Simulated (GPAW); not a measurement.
## Convergence test for SnS (Pnma, 8 atoms in the cell)

```xyz
8
Lattice="11.6609 0.0000 0.0000 0.0000 4.0502 0.0000 0.0000 0.0000 4.6398" Properties=species:S:1:pos:R:3 pbc="T T T"
Sn     7.2487     1.0126     1.7146
Sn     4.4121     3.0377     2.9252
Sn    10.2426     3.0377     4.0345
Sn     1.4183     1.0126     0.6053
S      4.0522     1.0126     0.0492
S      7.6087     3.0377     4.5906
S      1.7783     3.0377     2.3691
S      9.8826     1.0126     2.2707
```

Computed with LDA (Perdew-Wang 92), GPAW PAW datasets LDA (gpaw-data 1.0.1) (plane waves; GPAW 25.7.0).

The starting cell comes from a database of computed structures (which also holds hypothetical and non-ambient phases and stackings), without a prior relaxation at this level. Its lattice was rescaled by a random factor within 2.5 % of one. In the base run, with a pressure of about -6 GPa the cell is away from its equilibrium volume at this level.

Held fixed: mode = pw; xc = LDA; kpts = 1 3 3; mesh shift (steps) = 0 0 0; occupations.name = methfessel-paxton; occupations.width = 0.05 eV; occupations.order = 0; nbands = -4; convergence.forces = 0.001 eV/Å; convergence.bands = -2; symmetry.symmorphic = false; symmetry.tolerance = 0.0005; maxiter = 120.

ΔF is the free energy per atom less that of the last row (1200 eV).

The series runs over ecut = 240 eV; 300 eV; 360 eV; 420 eV; 480 eV; 540 eV; 600 eV; 690 eV; 780 eV; 900 eV; 1050 eV; 1200 eV.

### Question
From which setting on does the pressure stay within 0.2 GPa of the last one?

### Answer
From ecut = 540 eV on; the one before it is off by 0.55 GPa. The value it settles on is -5.6 GPa at this level of theory and with the other settings as held.

### Question
From which setting on does the energy stay within 2 meV/atom of the last one?

### Answer
From ecut = 780 eV on; the one before it is off by 2.6 meV/atom.

```csv
ecut,ΔF (meV/atom),pressure (GPa),largest force (eV/Å),gap on the mesh (eV),plane waves,iterations
240 eV,438.4,-6.15,0.655,1.013,1860,32
300 eV,319.1,-9.16,0.653,1.013,2611,24
360 eV,149.2,-8.90,0.655,1.012,3400,24
420 eV,50.9,-7.25,0.654,1.011,4287,25
480 eV,15.6,-6.19,0.657,1.010,5240,26
540 eV,6.1,-5.78,0.658,1.009,6268,25
600 eV,3.9,-5.68,0.656,1.009,7333,28
690 eV,2.6,-5.67,0.658,1.008,9038,25
780 eV,1.51,-5.66,0.658,1.008,10880,25
900 eV,0.59,-5.65,0.658,1.008,13468,25
1050 eV,0.14,-5.64,0.657,1.008,16965,25
1200 eV,0.00,-5.64,0.657,1.008,20708,25
```

Gaps are taken between levels on the mesh.
